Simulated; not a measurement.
A structure of Ru-slab on NbN(111), Nb-ended-slab (a run towards one local minimum of the spacing) (layers strained to one cell) off equilibrium:

```yaml
crystal:
  lattice:
    - [5.25694, 0.00000, 0.00000]
    - [-2.62847, 4.55265, 0.00000]
    - [0.00000, 0.00000, 34.68400]
  atoms:
    - { symbol: Nb, position: [0.33333, 0.33333, 0.25949] }
    - { symbol: Nb, position: [0.66667, 0.00000, 0.25949] }
    - { symbol: Nb, position: [0.00000, 0.66667, 0.25949] }
    - { symbol: N, position: [0.33333, 0.00000, 0.29619] }
    - { symbol: N, position: [0.66667, 0.66667, 0.29619] }
    - { symbol: N, position: [0.00000, 0.33333, 0.29619] }
    - { symbol: Nb, position: [0.00000, 0.00000, 0.33289] }
    - { symbol: Nb, position: [0.33333, 0.66667, 0.33289] }
    - { symbol: Nb, position: [0.66667, 0.33333, 0.33289] }
    - { symbol: N, position: [0.33333, 0.33333, 0.36960] }
    - { symbol: N, position: [0.66667, 0.00000, 0.36960] }
    - { symbol: N, position: [0.00000, 0.66667, 0.36960] }
    - { symbol: Nb, position: [0.33333, 0.00000, 0.40631] }
    - { symbol: Nb, position: [0.66667, 0.66667, 0.40631] }
    - { symbol: Nb, position: [0.00000, 0.33333, 0.40631] }
    - { symbol: N, position: [0.00000, 0.00000, 0.44301] }
    - { symbol: N, position: [0.33333, 0.66667, 0.44301] }
    - { symbol: N, position: [0.66667, 0.33333, 0.44301] }
    - { symbol: Nb, position: [0.33333, 0.33333, 0.47971] }
    - { symbol: Nb, position: [0.66667, 0.00000, 0.47971] }
    - { symbol: Nb, position: [0.00000, 0.66667, 0.47971] }
    - { symbol: Ru, position: [0.33333, 0.66667, 0.55585] }
    - { symbol: Ru, position: [0.33333, 0.16667, 0.55585] }
    - { symbol: Ru, position: [0.83333, 0.66667, 0.55585] }
    - { symbol: Ru, position: [0.83333, 0.16667, 0.55585] }
    - { symbol: Ru, position: [0.50000, 0.50000, 0.61741] }
    - { symbol: Ru, position: [0.50000, 0.00000, 0.61741] }
    - { symbol: Ru, position: [0.00000, 0.50000, 0.61741] }
    - { symbol: Ru, position: [0.00000, 0.00000, 0.61741] }
    - { symbol: Ru, position: [0.33333, 0.66667, 0.67896] }
    - { symbol: Ru, position: [0.33333, 0.16667, 0.67896] }
    - { symbol: Ru, position: [0.83333, 0.66667, 0.67896] }
    - { symbol: Ru, position: [0.83333, 0.16667, 0.67896] }
    - { symbol: Ru, position: [0.50000, 0.50000, 0.74052] }
    - { symbol: Ru, position: [0.50000, 0.00000, 0.74052] }
    - { symbol: Ru, position: [0.00000, 0.50000, 0.74052] }
    - { symbol: Ru, position: [0.00000, 0.00000, 0.74052] }
```

Calculation: PBE+D3(BJ) (plane waves to 420 eV, PAW). No spin–orbit coupling; the runs are not spin-polarised. Its k-point mesh 7×7×1, Fermi–Dirac width 0.05 eV. A dipole correction is on.

### Question
What forces act on the atoms (eV/Å, in the order given)?

### Answer
```csv
atom,Fx,Fy,Fz
Nb1,0.005,-0.014,0.250
Nb2,0.009,0.011,0.250
Nb3,-0.015,0.002,0.250
N4,0.009,-0.006,-0.983
N5,-0.010,-0.005,-0.983
N6,0.000,0.011,-0.983
Nb7,0.000,0.000,0.515
Nb8,0.000,0.000,0.401
Nb9,0.000,0.000,0.489
N10,-0.022,0.032,-0.086
N11,-0.016,-0.035,-0.086
N12,0.039,0.003,-0.086
Nb13,0.008,-0.013,-0.402
Nb14,-0.016,0.000,-0.402
Nb15,0.007,0.014,-0.402
N16,0.000,0.000,0.860
N17,0.000,0.000,0.438
N18,0.000,0.000,0.830
Nb19,-0.251,0.586,1.681
Nb20,-0.382,-0.511,1.681
Nb21,0.633,-0.076,1.681
Ru22,0.000,0.000,-1.394
Ru23,0.076,-0.472,-1.217
Ru24,-0.447,0.171,-1.217
Ru25,0.371,0.302,-1.217
Ru26,-0.057,-0.068,-0.055
Ru27,0.088,-0.015,-0.055
Ru28,-0.031,0.084,-0.055
Ru29,0.000,0.000,-0.382
Ru30,0.000,0.000,0.207
Ru31,0.004,0.018,0.358
Ru32,0.013,-0.013,0.358
Ru33,-0.018,-0.005,0.358
Ru34,0.005,0.022,-0.135
Ru35,-0.022,-0.007,-0.135
Ru36,0.016,-0.015,-0.135
Ru37,0.000,0.000,-0.198
```
